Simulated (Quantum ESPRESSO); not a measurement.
Worked example: self-consistent single point of SiP2 (Pa-3, 12 atoms in the cell) in Quantum ESPRESSO.

Method of the run: PBEsol, PseudoDojo standard norm-conserving (PBESOL) pseudopotentials (plane waves; Quantum ESPRESSO).

```
CELL_PARAMETERS angstrom
      5.63944     0.00000     0.00000
      0.00000     5.63944     0.00000
      0.00000     0.00000     5.63944
ATOMIC_POSITIONS crystal
  Si 0.00000 0.50000 0.50000
  Si 0.50000 0.50000 0.00000
  Si 0.50000 0.00000 0.50000
  Si 0.00000 0.00000 0.00000
  P  0.60829 0.60829 0.60829
  P  0.39171 0.39171 0.39171
  P  0.89171 0.39171 0.10829
  P  0.10829 0.60829 0.89171
  P  0.10829 0.89171 0.39171
  P  0.89171 0.10829 0.60829
  P  0.39171 0.10829 0.89171
  P  0.60829 0.89171 0.10829
```

Reference input (self-consistent single point, DFT, PBEsol, plane waves, PseudoDojo standard norm-conserving (PBESOL) pseudopotentials): ecutwfc = 45 Ry; occupations = smearing; smearing = gaussian; degauss = 0.0099958 Ry; potentials = {Si: Si.upf, P: P.upf}; K_POINTS = automatic 5 5 5 0 0 0; conv_thr = 1e-08 Ry. This run's input differs from it in these lines:

```diff
@@ -40,3 +40,3 @@
 K_POINTS {automatic}
-5 5 5  0 0 0
+6 6 6  0 0 0
```

Log, with long lists cut:

```
     Self-consistent Calculation

     iteration #  1     ecut=    45.00 Ry     beta= 0.70

     Threshold (ethr) on eigenvalues was too large:
     Diagonalizing with lowered threshold

     total energy              =    -144.75994916 Ry
     estimated scf accuracy    <       0.20149488 Ry

     iteration #  2     ecut=    45.00 Ry     beta= 0.70

     total energy              =    -144.77103114 Ry
     estimated scf accuracy    <       0.01178442 Ry

     iteration #  3     ecut=    45.00 Ry     beta= 0.70

     total energy              =    -144.77353200 Ry
     estimated scf accuracy    <       0.00065248 Ry

   [... 2 blocks of this kind left out ...]

     iteration #  6     ecut=    45.00 Ry     beta= 0.70

     total energy              =    -144.77373886 Ry
     estimated scf accuracy    <       0.00000004 Ry

     iteration #  7     ecut=    45.00 Ry     beta= 0.70
     End of self-consistent calculation

     the Fermi energy is    10.2027 ev

!    total energy              =    -144.77373887 Ry
     estimated scf accuracy    <          1.1E-09 Ry
     smearing contrib. (-TS)   =      -0.00150412 Ry
     internal energy E=F+TS    =    -144.77223475 Ry

     convergence has been achieved in   7 iterations

     Forces acting on atoms (cartesian axes, Ry/au):

     atom    1 type  1   force =     0.00000000    0.00000000    0.00000000
     atom    2 type  1   force =     0.00000000   -0.00000000    0.00000000
     atom    3 type  1   force =     0.00000000    0.00000000   -0.00000000
     atom    4 type  1   force =     0.00000000    0.00000000   -0.00000000
     atom    5 type  2   force =     0.01065173    0.01065173    0.01065173
   [... lines left out ...]

     Total force =     0.052183     Total SCF correction =     0.000025

          total   stress  (Ry/bohr**3)                   (kbar)     P=       41.45
   0.00028178   0.00000000   0.00000000           41.45        0.00        0.00
   0.00000000   0.00028178   0.00000000            0.00       41.45        0.00
   0.00000000   0.00000000   0.00028178            0.00        0.00       41.45

   JOB DONE.
```

The run converged in 7 iterations. Against the reference run the free energy goes up by 3.3 meV/atom, the pressure moves little (4.10 to 4.15 GPa) and the largest force hardly changes (0.465 to 0.474 eV/Å).

The starting cell comes from a database of computed structures (which also holds hypothetical and non-ambient phases and stackings), without a prior relaxation at this level. Its lattice was rescaled by a random factor within 2.5 % of one. With a pressure of about 4 GPa the cell is away from its equilibrium volume at this level. The run gives no clean gap (levels at the Fermi energy touch, overlap or are partly filled at this smearing), which alone does not show that the compound is a metal.

Cost on one core of a shared machine: roughly 70 s.
